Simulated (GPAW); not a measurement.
**GPAW run on MgSe (F-43m, 2 atoms in the cell): self-consistent single point**

Method: PBEsol, GPAW PAW datasets PBEsol (made by gpaw-setup) (plane waves; GPAW).

The input file:

```python
from ase import Atoms
from ase.units import GPa
from gpaw import GPAW

atoms = Atoms(['Mg', 'Se'],
              cell=[[0.000000, 2.968930, 2.968930],
                    [2.968930, 0.000000, 2.968930],
                    [2.968930, 2.968930, 0.000000]],
              positions=[[0.000000, 0.000000, 0.000000],
                         [1.484465, 1.484465, 1.484465]],
              pbc=True)

calc = GPAW(mode={'name': 'pw', 'ecut': 800},
            xc='PBEsol',
            kpts=(7, 7, 7),
            occupations={'name': 'fermi-dirac', 'width': 0.02},
            nbands=-6,
            convergence={'bands': -4},
            symmetry={'symmorphic': False, 'tolerance': 0.0005},
            maxiter=150,
            txt='-')

atoms.calc = calc

energy = atoms.get_potential_energy()
print('Energy (eV):', round(energy, 6))
forces = atoms.get_forces()
print('Forces (eV/Ang):')
print(forces.round(5))
stress = atoms.get_stress()
print('Stress (GPa, Voigt):', (stress / GPa).round(4))
```

Log, with long lists cut:

```
Input parameters:
  convergence: {bands: -4}
  kpts: [7 7 7]
  maxiter: 150
  mode: {ecut: 800,
         name: pw}
  nbands: -6
  occupations: {name: fermi-dirac,
                width: 0.02}
  symmetry: {symmorphic: False,
             tolerance: 0.0005}
  xc: PBEsol

species:
  Mg:
    name: Magnesium
    Z: 12.0
    valence: 10
    core: 2
    charge: 0.0
    file: Mg.PBEsol.gz

    # Using partial waves for Mg as LCAO basis

  Se:
    name: Selenium
    Z: 34.0
    valence: 6
    core: 28
    charge: 0.0
    file: Se.PBEsol.gz

    # Using partial waves for Se as LCAO basis

Reference energy: -71496.016937  # eV

Spin-paired calculation

Convergence criteria:
 Maximum [total energy] change in last 3 cyles: 0.0005 eV / valence electron
 Maximum integral of absolute [dens]ity change: 0.0001 electrons / valence electron
 Maximum integral of absolute [eigenst]ate change: 4e-08 eV^2 / valence electron
 Maximum number of scf [iter]ations: 150

Symmetries present (total): 24
Symmetries with fractional translations: 0
343 k-points: 7 x 7 x 7 Monkhorst-Pack grid
20 k-points in the irreducible part of the Brillouin zone
       k-points in crystal coordinates                weights
   0:     0.00000000    0.00000000    0.00000000          1/343
   1:     0.14285714    0.14285714    0.00000000          6/343
   2:     0.14285714    0.14285714    0.14285714          8/343
   [... 7 lines left out ...]
          ...
  19:     0.42857143    0.42857143    0.42857143          8/343

Wave functions: Plane wave expansion
  Cutoff energy: 800.000 eV
  Number of coefficients (min, max): 2674, 2733
  Pulay-stress correction: 0.000000 eV/Ang^3 (de/decut=0.000000)

Occupation numbers: Fermi-Dirac:
  width: 0.0200  # eV

Eigensolver

Densities:
  Coarse grid: 28*28*28 grid
  Fine grid: 56*56*56 grid
  Total Charge: 0.000000

Density mixing:
  Method: separate
  Backend: pulay
  Linear mixing parameter: 0.05
  old densities: 5
  Damping of long wavelength oscillations: 50

Hamiltonian:
  XC and Coulomb potentials evaluated on a 56*56*56 grid
  External potential:
    NoExternalPotential

XC parameters: PBEsol with 2 nearest neighbor stencil

Number of atoms: 2
Number of atomic orbitals: 12
Number of bands in calculation: 14
Number of valence electrons: 16
Bands to converge: 10

Density initialized from atomic densities
  12 bands from LCAO basis set
  2 bands from random numbers

Atomic positions and initial magnetic moments

Positions:
   0 Mg     0.000000    0.000000    0.000000    ( 0.0000,  0.0000,  0.0000)
   1 Se     1.484465    1.484465    1.484465    ( 0.0000,  0.0000,  0.0000)

Unit cell:
           periodic     x           y           z      points  spacing
  1. axis:    yes    0.000000    2.968930    2.968930    28     0.1224
  2. axis:    yes    2.968930    0.000000    2.968930    28     0.1224
  3. axis:    yes    2.968930    2.968930    0.000000    28     0.1224

  Lengths:   4.198701   4.198701   4.198701
  Angles:   60.000000  60.000000  60.000000

Effective grid spacing dv^(1/3) = 0.1336

     iter     time        total  log10-change:
                         energy   eigst   dens
iter:   1 --:--:--    -8.348593   +0.53
iter:   2 --:--:--    -8.309621   -0.32  -1.13
iter:   3 --:--:--    -8.098899   -1.09  -1.17
iter:   4 --:--:--    -8.102596   -1.88  -1.55
iter:   5 --:--:--    -8.108167   -2.45  -1.65
iter:   6 --:--:--    -8.103332c  -3.09  -2.15
iter:   7 --:--:--    -8.103364c  -4.44  -3.01
iter:   8 --:--:--    -8.103317c  -4.76  -2.93
iter:   9 --:--:--    -8.103324c  -5.54  -3.58
iter:  10 --:--:--    -8.103324c  -6.33  -3.68
iter:  11 --:--:--    -8.103333c  -6.43  -3.68
iter:  12 --:--:--    -8.103317c  -5.79  -3.68
iter:  13 --:--:--    -8.103317c  -7.15  -3.95
iter:  14 --:--:--    -8.103317c  -7.54c -4.13c

Converged after 14 iterations.

Dipole moment: (-3.172890, -3.172890, -3.172890) |e|*Ang

Energy contributions relative to reference atoms: (reference = -71496.016937)

Kinetic:         +9.508631
Potential:       -8.599976
External:        +0.000000
XC:              -8.953208
Entropy (-ST):   -0.000000
Local:           -0.058764
SIC:             +0.000000
--------------------------
Free energy:     -8.103317
Extrapolated:    -8.103317

Showing only first 2 kpts
 Kpt  Band  Eigenvalues  Occupancy
  0     6      1.94436    2.00000
  0     7      1.94436    2.00000
  0     8      4.47154    0.00000
  0     9      9.02322    0.00000

  1     6      1.68691    2.00000
  1     7      1.68691    2.00000
  1     8      5.71553    0.00000
  1     9      8.29595    0.00000

Fermi level: 2.66814

Gap: 2.527 eV
Transition (v -> c):
  (s=0, k=0, n=7, [0.00, 0.00, 0.00]) -> (s=0, k=0, n=8, [0.00, 0.00, 0.00])
No difference between direct/indirect transitions
Energy (eV): -8.103317

Forces in eV/Ang:
  0 Mg    0.00000    0.00000   -0.00000
  1 Se    0.00000    0.00000    0.00000

Stress tensor:
    -0.000295    -0.000000    -0.000000
    -0.000000    -0.000295     0.000000
    -0.000000     0.000000    -0.000295
Stress (GPa, Voigt): [-0.0472 -0.0472 -0.0472  0.     -0.     -0.    ]
```

The run converged in 14 iterations. GPAW prints stress with tension positive.

The starting cell comes from a database of computed structures (which also holds hypothetical and non-ambient phases and stackings), without a prior relaxation at this level.
